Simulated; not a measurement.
The starting structures come from a database of crystals and need not be the phases stable at ambient conditions.

Evanescent states of Cs₂GeF₆ (Fm-3m, not sure to be the ambient phase, 9 atoms a cell, 19.8 Å³ an atom) along the normal of (001)

These are PBEsol (plane waves, PAW) values and carry that method's errors.

The gap is the functional's own. No spin-orbit coupling. Mid-gap values are interpolated on the energy grid.

Energies count from the valence-band top; κ is the least over a 6×6 mesh across the current.

```csv
E (eV),κ (1/Å),where
0.14,0.385,Γ
0.43,0.437,Γ
0.72,0.471,Γ
1.01,0.494,Γ
1.30,0.510,Γ
1.59,?,Γ
1.89,?,Γ
2.17,?,Γ
2.46,?,Γ
2.75,?,Γ
3.04,?,Γ
3.33,?,Γ
3.62,?,Γ
3.92,?,Γ
4.21,?,Γ
4.50,?,Γ
4.79,?,Γ
5.08,0.397,Γ
5.37,0.362,Γ
5.66,0.317,Γ
5.95,0.255,Γ
6.24,0.158,Γ
```

Problem. What belongs in the gaps?

Solution. 
- 1.59, κ (1/Å): 0.521
- 1.89, κ (1/Å): 0.527
- 2.17, κ (1/Å): 0.529
- 2.46, κ (1/Å): 0.529
- 2.75, κ (1/Å): 0.525
- 3.04, κ (1/Å): 0.520
- 3.33, κ (1/Å): 0.511
- 3.62, κ (1/Å): 0.500
- 3.92, κ (1/Å): 0.487
- 4.21, κ (1/Å): 0.470
- 4.50, κ (1/Å): 0.450
- 4.79, κ (1/Å): 0.426
